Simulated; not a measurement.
The starting structures come from a database of crystals and need not be the phases stable at ambient conditions.

# Evanescent states of TlAgI2 (I4/mcm, not sure to be the ambient phase, 8 atoms a cell, 32.7 Å³ an atom) along the normal of (100)

Computed with r2SCAN (plane waves, PAW).

The gap is the functional's own, uncorrected, and κ follows it; spin-orbit coupling is left out.

Energies count from the valence-band top; κ is the least over a 4×4 mesh across the current.

| E (eV) | κ (1/Å) | where |
|---|---|---|
| 0.05 | 0.084 | Γ |
| 0.15 | 0.135 | Γ |
| 0.25 | 0.165 | Γ |
| 0.35 | 0.187 | Γ |
| 0.45 | … | Γ |
| 0.55 | … | Γ |
| 0.65 | … | Γ |
| 0.75 | … | Γ |
| 0.85 | … | Γ |
| 0.95 | … | Γ |
| 1.05 | … | Γ |
| 1.15 | … | Γ |
| 1.25 | … | Γ |
| 1.35 | … | Γ |
| 1.45 | 0.183 | Γ |
| 1.55 | 0.164 | Γ |
| 1.65 | 0.134 | Γ |
| 1.75 | 0.081 | Γ |

Problem. Some entries are withheld; supply them.

Solution. 
- 0.45, κ (1/Å): 0.204
- 0.55, κ (1/Å): 0.218
- 0.65, κ (1/Å): 0.222
- 0.75, κ (1/Å): 0.222
- 0.85, κ (1/Å): 0.222
- 0.95, κ (1/Å): 0.220
- 1.05, κ (1/Å): 0.217
- 1.15, κ (1/Å): 0.213
- 1.25, κ (1/Å): 0.206
- 1.35, κ (1/Å): 0.197
